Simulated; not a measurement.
Consider K vacancy in K2GeF6 (P-3m1), charge state -1. Computed with PBE, PAW (plane waves to 420 eV).

Settings: 72 host sites, the relaxed PBE lattice, the Γ point alone, smearing 0.01 eV, spin-restricted, no image-charge correction. Energies are static. The charge state is imposed; whether it is stable for some Fermi level was not computed. Forms of the defect that were not tried may lie lower.

Image 5 of the converged band (one K atom jumps into the vacancy from a nearby K site), 0.59 eV above the start, with the true forces in eV/Å:

```xyz
71
Lattice="11.519 0.000 0.000 -5.759 9.976 0.000 0.000 0.000 9.610" Properties=species:S:1:pos:R:3:forces:R:3 pbc="T T T"
K     -0.117     3.373     8.295    0.0107    0.0354   -0.0299
K     -2.923     8.321     3.485    0.0173   -0.0085    0.0134
K     -2.687     8.222     8.183    0.0133   -0.0031   -0.0026
K      5.870     3.150     3.405   -0.0130    0.0304    0.0261
K      5.818     3.298     8.380    0.0037    0.0097   -0.0094
K      2.895     8.361     3.410   -0.0164   -0.0044    0.0125
K      2.636     8.198     7.981   -0.0112   -0.0150   -0.0137
K      2.719     1.730     1.479    0.0125   -0.0030   -0.0078
K      2.950     1.654     6.222    0.0025    0.0180    0.0021
K      0.126     6.676     1.360    0.0032    0.0146    0.0147
K     -0.140     4.165     4.265   -0.0804   -0.5082   -0.3586
K      8.807     1.693     1.626   -0.0193   -0.0280   -0.0299
K      8.562     1.597     6.308   -0.0057    0.0021    0.0107
K      5.679     6.684     1.308   -0.0062    0.0061    0.0152
K      5.627     6.840     6.305    0.0081   -0.0082   -0.0068
Ge    -0.032    -0.033    -0.058   -0.0024   -0.0080    0.0154
Ge    -0.005     0.149     4.803    0.0125    0.0028   -0.0345
Ge    -2.871     5.006     0.403   -0.0037   -0.0134    0.0180
Ge    -3.166     5.002     5.246    0.0574    0.0268    0.0295
Ge     5.778     0.034     0.125    0.0048    0.0229   -0.0124
Ge     5.747    -0.136     4.862   -0.0169    0.0095    0.0182
Ge     2.866     4.956    -0.287    0.0120    0.0098    0.0189
Ge     3.153     5.019     4.498   -0.0602    0.0169    0.0141
F      4.436     0.645     3.831    0.0010    0.0222    0.0015
F      4.466     0.764     8.679    0.0005    0.0056    0.0040
F      1.769     5.703     3.489   -0.0580    0.0062    0.0524
F      1.555     5.636     8.266    0.0069    0.0074    0.0245
F     10.176     0.869     3.786    0.0080    0.0129   -0.0043
F     10.166     0.695     8.513   -0.0041    0.0047   -0.0095
F      6.982     5.625     4.227    0.0480    0.0106   -0.0143
F      7.322     5.680     8.948    0.0035   -0.0014    0.0137
F     -1.555     4.329     1.489   -0.0001   -0.0009    0.0189
F     -1.786     4.309     6.251    0.0555    0.0241   -0.0173
F     -4.478     9.214     0.999    0.0020    0.0044   -0.0060
F     -4.455     9.369     5.840   -0.0021    0.0115   -0.0063
F      4.193     4.271     0.770    0.0039   -0.0047    0.0076
F      4.531     4.353     5.480   -0.0384   -0.0050    0.0316
F      1.340     9.283     1.167    0.0035    0.0054    0.0062
F      1.337     9.152     5.878   -0.0024    0.0218   -0.0056
F      3.203     3.503     3.465   -0.0504    0.0178    0.0316
F      2.909     3.393     8.359    0.0022   -0.0011    0.0113
F      0.003     8.357     3.803    0.0040    0.0367   -0.0179
F      0.019     8.463     8.760   -0.0019    0.0053    0.0080
F      8.489     3.484     4.199    0.0480    0.0115   -0.0018
F      8.696     3.442     9.045    0.0085    0.0048    0.0059
F      5.757     8.594     3.789    0.0011    0.0042   -0.0062
F      5.707     8.389     8.578    0.0051    0.0111   -0.0045
F     -0.030     1.516     0.923    0.0044    0.0029   -0.0082
F     -0.023     1.676     5.833   -0.0069    0.0107   -0.0060
F     -2.923     6.564     1.369   -0.0011   -0.0012    0.0178
F     -3.285     6.494     6.280    0.0103    0.0046    0.0099
F      5.797     1.586     1.103   -0.0060   -0.0058    0.0029
F      5.747     1.402     5.882   -0.0012    0.0181    0.0027
F      2.836     6.523     0.681    0.0085   -0.0023    0.0220
F      3.096     6.540     5.513    0.0015    0.0230    0.0185
F      1.310     0.891     3.777   -0.0077    0.0150   -0.0039
F      1.285     0.689     8.509    0.0060    0.0095   -0.0133
F     -1.985     5.887     4.174    0.0812    0.0037    0.0294
F     -1.571     5.740     8.968    0.0077    0.0068    0.0227
F      7.062     0.657     3.825    0.0059    0.0300   -0.0013
F      7.080     0.754     8.654   -0.0014    0.0039    0.0128
F      4.327     5.866     3.386   -0.0319   -0.0028    0.0244
F      4.178     5.699     8.277    0.0006    0.0013    0.0177
F      1.568     4.222     0.775    0.0018   -0.0040    0.0154
F      1.982     4.153     5.600   -0.0736    0.0441    0.0282
F     -1.300     9.286     1.165   -0.0045   -0.0016    0.0079
F     -1.339     9.130     5.890    0.0013    0.0228   -0.0030
F      7.340     4.250     1.439    0.0078   -0.0097    0.0060
F      7.179     4.095     6.307    0.0329    0.0023   -0.0157
F      4.429     9.226     1.030    0.0040    0.0058   -0.0109
F      4.444     9.357     5.844   -0.0063    0.0028   -0.0024
```
